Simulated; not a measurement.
The starting structures come from a database of crystals and need not be the phases stable at ambient conditions.

```
AuCrS2
1.0
    1.79779     1.03796     6.89479
   -1.79779     1.03796     6.89479
    0.00000    -2.07591     6.89479
Cr S Au
1 2 1
Cartesian
  0.00000   0.00000  10.34219
  0.00000   0.00000  18.45700
  0.00000   0.00000   2.22738
  0.00000   0.00000   0.00000
```

The cell is strained (c shortened by 3 % at fixed volume); by PBEsol it stands under a pressure of -1.0 GPa.

Signs of the converged moments (0: under 0.4 μB), in the order of the atoms: + 0 0 0.

The collinear ferromagnetic order is imposed and was not compared with others. The moments are laid along axes of the conventional cell, in Cartesian components: c = (0.00, 0.00, 1.00); a = (1.00, 0.00, 0.00); a+2b = (0.00, 1.00, 0.00). Mesh 10×10×10, Fermi-Dirac width 0.05 eV; energies are free energies at that width, and shape anisotropy is left out.

Problem. State the easy direction or plane and the energies of a and a+2b relative to c according to the program with PBEsol with self-consistent spin-orbit coupling.

Solution. Lowest: a and a+2b, which are equal within the digits shown (easy plane perpendicular to c). E(a) − E(c) = -0.23 meV a cell (-0.47 MJ/m³); E(a+2b) − E(c) = -0.23 meV a cell (-0.47 MJ/m³).
